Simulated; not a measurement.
# AlAs: x(Ga) = 0.5, 8 atoms, Pmn2_1

Start from AlAs in the zinc blende structure (space group F-43m, No. 216; a = 5.6765 Å).

The other end (x = 1) is GaAs in the zinc blende structure (space group F-43m, No. 216): 22.73 Å³/atom, gap 0.97 eV.

Now apply this change: a fraction x = 0.5 of the Al sites is given to Ga, ordered in a cell of 8 atoms (starting symmetry Pmn2_1) and fully relaxed.

The values are results of r2SCAN, without spin-orbit coupling, earlier PAW set, not measurements. Γ-centred 8×4×6 mesh, Fermi–Dirac width 0.05 eV, for the changed cell.

The volume per atom decreases by 0.057 Å³ to 22.81 Å³ and the density goes up by 0.79 g/cm³ (3.70 g/cm³ → 4.49 g/cm³). The shortest interatomic distance decreases by 0.011 bohr to 4.634 bohr and the band gap drops by 0.076 eV, from 1.81 eV to 1.74 eV. The gap character (in this cell's own zone, which can be folded) is direct at Γ and the valence-band top at Γ (three highest levels, from the VBM) goes from 0.00, 0.00, 0.00 eV to 0.00, -0.01, -0.01 eV. The mixing energy is +3 meV/atom and the deviation of the volume from the linear (Vegard-type) interpolation is 0.0 %. The bowing parameter b of this ordering, from Eg = [1−x] Eg[0] + x Eg[1] − b x [1−x], amounts to -1.4 eV and the mean first-shell distances is Al–As 2.456 Å (end compound 2.458 Å), Ga–As 2.456 Å (end compound 2.453 Å).

Cost of the whole job for the changed cell (relaxation, final SCF and bands): about 18 core-minutes (a rough figure).

Each cell is one ordered arrangement of few atoms, which overstates ordering effects compared with a random alloy. No phonon test of stability was made. Labels are those of the standard path for the cell's own space group.
